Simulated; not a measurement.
The parent structure is Sb2Te3 in the Bi2Te3 type structure (space group R-3m, No. 166).

```yaml
crystal:
  lattice:
    - [2.13822, 1.23450, 9.94193]
    - [-2.13822, 1.23450, 9.94193]
    - [0.00000, -2.46900, 9.94193]
  atoms:
    - { symbol: Sb, position: [0.39906, 0.39906, 0.39906] }
    - { symbol: Sb, position: [0.60094, 0.60094, 0.60094] }
    - { symbol: Te, position: [0.00000, 0.00000, 0.00000] }
    - { symbol: Te, position: [0.21016, 0.21016, 0.21016] }
    - { symbol: Te, position: [0.78984, 0.78984, 0.78984] }
```

Level of theory: DFT with PBE-D3(BJ), PAW potentials and a 420 eV plane-wave cutoff, no spin-orbit coupling, earlier PAW set.

Before the change:

Volume per atom: 31.49 Å³

Perturbation: the layers are restacked (two layers a cell, second turned by 180° and not shifted, start P6_3/mmc; a/√3 is a third of the long diagonal of a hexagonal layer's cell, and shifts in brackets are in units of the in-plane vectors) and relaxed.

Starting cell:

```
CELL_PARAMETERS angstrom
     -2.13822    -3.70350     0.00000
     -2.13822     3.70350     0.00000
      0.00000     0.00000   -19.88387
ATOMIC_POSITIONS crystal
  Te 0.33333 0.66667 0.00000
  Sb 0.66667 0.33333 0.91383
  Te 0.00000 0.00000 0.81524
  Sb 0.33333 0.66667 0.71665
  Te 0.66667 0.33333 0.63048
  Te 0.66667 0.33333 0.50000
  Sb 0.33333 0.66667 0.41383
  Te 0.00000 0.00000 0.31524
  Sb 0.66667 0.33333 0.21665
  Te 0.33333 0.66667 0.13048
```

Question: What does the calculation give for the volume per atom and energy relative to the base after the change?

Answer: The volume per atom grows by 3.20 Å³, from 31.49 Å³ to 34.69 Å³; the energy increases by 0.05 eV/atom (to 0.01 eV only: unlike meshes or grids).

The relaxation kept the P6_3/mmc symmetry, which holds the Te atoms of neighbouring layers directly atop each other, so the layers could not slide to a better stacking. No phonon test of stability was made.
